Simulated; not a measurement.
Start of a relaxation of zinc blende AlAs, (110) cell, strained to GaP (held in plane at the lattice of GaP):

```xyz
4
Lattice="3.8939 0.0000 0.0000 0.0000 5.5049 0.0000 0.0000 0.0000 4.1582" Properties=species:S:1:pos:R:3 pbc="T T T"
Al     0.0000     0.0000     0.0000
As     1.9469     1.3762     0.0000
Al     1.9469     2.7525     2.0791
As     0.0000     4.1287     2.0791
```

Calculation: PBE (plane waves to 420 eV, PAW). Spin–orbit coupling is left out. Its k-point mesh 8×6×8, Fermi–Dirac width 0.01 eV.

Held fixed: cell quantities a, b, angles; free forces relaxed under 0.01 eV/Å.

Problem. What does it relax into, and how much energy is released?

Solution. The energy falls by 0.037 eV, and the end has space group Imm2, which the start had and the run cannot lower.

```xyz
4
Lattice="3.8939 0.0000 0.0000 0.0000 5.5049 0.0000 0.0000 0.0000 4.1596" Properties=species:S:1:pos:R:3 pbc="T T T"
Al     0.0000    -0.0310     0.0000
As     1.9469     1.4073     0.0000
Al     1.9469     2.7214     2.0798
As     0.0000     4.1597     2.0798
```
